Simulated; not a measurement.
Density of states of CsCdF3 (Pm-3m) above the conduction band minimum, PBEsol, rigid bands; cell volume 88.8 Å³.

(energy from edge (eV), 10⁻³ states/eV/cell): (0.006, 11.5); (0.031, 27.0); (0.056, 36.2); (0.081, 43.4); (0.106, 50.2); (0.131, 58.7); (0.156, 61.9); (0.181, 70.5); (0.206, 77.4); (0.231, 78.9); (0.256, 85.2); (0.281, 88.6); (0.319, 99.1); (0.344, 101); (0.369, 108); (0.394, 112); (0.419, 118); (0.444, 123); (0.469, 124); (0.494, 135); (0.519, 136); (0.544, 140); (0.569, 144); (0.594, 147)

### Question
What effective density of states at 300 K does this give (∫ g(E) exp(−E/k_BT) dE, both spins, divided by the cell's size)?

### Answer
6.4e18 cm⁻³, a density-of-states mass of 0.40 mₑ, valleys and band degeneracy included.

Spin-orbit coupling is left out. Geometry: cell and atoms relaxed with PBEsol.

Computed structure, not matched to a measured one here, so possibly hypothetical: CsCdF3 (Pm-3m).
